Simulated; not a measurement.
**Tetragonal ZrO2 (model structure): properties by level of theory**

| level (code) | lattice parameter a (Å) | c axis length (Å) |
|---|---|---|
| LDA | 3.557 | ___ |
| PBE | 3.621 | ___ |
| PBEsol | ___ | ___ |
| r²SCAN | 3.601 | 5.228 |
| HSE06 | ___ | 5.201 |

Question: What belongs in the gaps?

Answer: 
- LDA, c axis length (Å): 5.112
- PBE, c axis length (Å): 5.283
- PBEsol, lattice parameter a (Å): 3.584
- PBEsol, c axis length (Å): 5.178
- HSE06, lattice parameter a (Å): 3.588

The program's density-functional and Hartree–Fock values are scalar-relativistic unless marked +SOC, with PAW data made under PBE.

A model structure was made by putting elements into a prototype or built by hand; it is no filed structure, need not be a known phase, and can be a saddle point held by its symmetry.
